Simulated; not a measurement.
# Report: TiO2 (I4_1/amd), hydrostatic pressure

Cell and atoms are relaxed with PBEsol to each stress (compression positive); bands and masses by PBEsol, rigid bands (plane waves, PAW, scalar-relativistic).

```
CELL_PARAMETERS angstrom
     -1.88479     1.88479     4.77659
      1.88479    -1.88479     4.77659
      1.88479     1.88479    -4.77659
ATOMIC_POSITIONS crystal
  Ti 0.00000 0.00000 0.00000
  Ti 0.75000 0.25000 0.50000
  O  0.95751 0.45751 0.50000
  O  0.20751 0.20751 0.00000
  O  0.79249 0.79249 0.00000
  O  0.54249 0.04249 0.50000
```

```tsv
stress (GPa)	ln(V/V₀) (%)	gap (eV)	mean mₑ*
-2.00	1.12	2.122	0.61
0	0	2.108	0.60
5.00	-2.69	2.061	0.57
15.00	-7.72	1.931	0.52
```

 Masses are conductivity masses at 300 K in electron masses, harmonic means over x, y and z.

Problem. Estimate the bulk modulus from the two loads next to zero.

Solution. B ≈ −Δp/Δln V = 7.00 GPa/3.81 % = 184 GPa (PBEsol), a mean over this interval.

Problem. How fast does the gap move on either side of zero load?

Solution. Under tension, (2.122 − 2.108) eV over -2.00 GPa = -7 meV/GPa, or about 1.3 eV per unit ln V; under compression, (2.061 − 2.108) eV over 5.00 GPa = -9 meV/GPa, or about 1.7 eV per unit ln V. The two slopes part by 2 meV/GPa; gaps are resolved to about 0.01 eV, which allows 7 meV/GPa, so these rows don't tell them apart.

Masses are those of dilute carriers in rigid bands with one relaxation time, without polarons. Third decimals of gaps are kept for the arithmetic. Spin-orbit coupling is left out; with elements as light as Ti and O it hardly changes the gap or its response. Every relaxation keeps the starting phase (space group I4_1/amd under this load), so a transition, a distortion that breaks the symmetry or fracture can't show.

This form of TiO2 is anatase, which is metastable at room temperature and pressure; the stable form is rutile (space group No. 136).
